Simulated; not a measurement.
Defect: interstitial Sb in silicon strained by +1.5 % along x and y, z held, charge state +1. All values below come from PBE, PAW (plane waves to 420 eV).

Settings: 64 host sites, the strained lattice (strain from the relaxed PBE one, atoms relaxed), a 2×2×2 k-point mesh shifted by half a step, smearing 0.01 eV, spin-restricted, no image-charge correction. Energies are static. Spin-orbit coupling is left out. The charge state is imposed; whether it is stable for some Fermi level was not computed. Sites that were not tried may lie lower. The start lies 0.10 eV above the lowest site run (PBE).

Barriers: single points on a 3×3×3 k-point mesh shifted by half a step at the bands' geometries.

The step: a concerted move, in which Si travels most; the atom moves 1.66 Å along (0.10, -0.27, -0.08) of the unit cell; at the start the Sb atom holds a host Si site and a host atom stands off its site; the moving atom starts with neighbours Sb at 2.76; Si at 2.35, 2 Si at 2.40, Si at 2.54, Si at 2.57, Si at 3.00 Å and ends with Sb at 2.64; Si at 2.37, 2 Si at 2.72, 2 Si at 2.77, Si at 2.78 Å.

**Question.** What migration barrier of this step does PBE, PAW give?

**Answer.** 0.30 eV forward and 0.40 eV backward. At the saddle the moving atom has neighbours Sb at 2.55; Si at 2.36, Si at 2.55, Si at 2.56, Si at 2.66, Si at 2.75, Si at 2.95 Å. The saddle point's order was not checked.
